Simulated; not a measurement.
Base system: BaO in the rock salt structure (space group Fm-3m, No. 225; a = 5.490 Å).

Levels (PAW): PBEsol (420 eV, spin-orbit coupling left out); PBEsol+SOC (420 eV, noncollinear with spin-orbit coupling).

The geometry is relaxed with PBEsol.

| Quantity | Result |
|---|---|
| PBEsol band gap | 1.84 eV |
| PBEsol gap character | direct at X |
| PBEsol width of the top valence band | 1.63 eV |

With PBEsol+SOC at the same geometry, the band gap drops by 0.044 eV (1.84 eV → 1.79 eV); the gap character stays direct at X; the width of the top valence band increases by 0.04 eV, from 1.63 eV to 1.67 eV.

Single points use the geometry relaxed with PBEsol. The spin-orbit shifts are approximate. No phonon test of stability was made.
